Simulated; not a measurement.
# CO on the (101) surface of alpha cristobalite (a metastable polymorph) (every outer O closed by H; a constructed slab, bottom: O), one in a cell of 44 Å², started at the site 'top H'

Host crystal: alpha cristobalite, with a band gap (PBE, scalar-relativistic without spin-orbit coupling).

The numbers are results of PBE with D3(BJ) dispersion (plane waves to 420 eV, PAW), not measurements.

Model: 32-atom slab, 9.2 Å thick at the start with caps and adatoms under the adsorbate (thin: gaps and levels are the slab's own), 4x3x1 mesh, Fermi-Dirac 0.01 eV, dipole correction, 15 atoms held, the rest relaxed; no symmetry held; no spin, no spin-orbit, no U. At the end no host atom lies within bonding distance. In D3-corrected PBE it is, or lies within 0.03 eV of, the lowest of the starts that converged.

The adsorption energy against CO(g) is -0.28 eV. The gap of the slab on its k-mesh is 4.74 eV and the highest filled level below the top vacuum level is 7.28 eV. The change of the step from the bottom to the top vacuum level, against the clean slab is -0.36 eV, the energy released by relaxation comes out as 0.19 eV and the height of the binding atom over the mean of the host atoms within 0.3 Å of the top one is 2.531 bohr. The nearest host atoms of the binding atom is H at 2.06 Å, H at 2.99 Å, O at 3.04 Å. The largest move of a host atom is 0.13 Å and the caution comes out as the clean host was not checked against rearrangement in a larger or rattled cell. The note is in the relaxation the adsorbate left its starting site by 1.6 Å. The cost comes out as around 30 core-minutes (rough).

A negative adsorption energy means that the adsorbate is more stable on the surface than in its reference.
